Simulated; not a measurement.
## A computed series for BaTe: response to strain

Start from BaTe in the rock salt structure (space group Fm-3m, No. 225).

```
BaTe
1.0
    0.00000     3.53236     3.53236
    3.53236     0.00000     3.53236
    3.53236     3.53236     0.00000
Ba Te
1 1
Cartesian
  0.00000   0.00000   0.00000
  3.53236   3.53236   3.53236
```

Cartesian axes are those of the cell as printed.

Strains are applied to the cell and any free atomic positions relax; under biaxial strain the out-of-plane vector relaxes too.

Method: PBE, without spin-orbit coupling.

Candidates:
(a) biaxial strain −4.42 %, plane normal [110], relaxed out of plane
(b) isotropic strain +2.56 %
(c) uniaxial strain ε_yy = +2.09 %
(d) biaxial strain −0.64 %, plane normal [001], relaxed out of plane

Notes on the quantities. energy relative to the base: free energy F.

Problem. Order them by energy relative to the base, lowest first.

Solution. (d) biaxial strain −0.64 %, plane normal [001], relaxed out of plane (+0.8 meV/atom), (c) uniaxial strain ε_yy = +2.09 % (+3.7 meV/atom), (b) isotropic strain +2.56 % (+21 meV/atom), (a) biaxial strain −4.42 %, plane normal [110], relaxed out of plane (+32 meV/atom)

Whether these cells are dynamically stable was not tested.
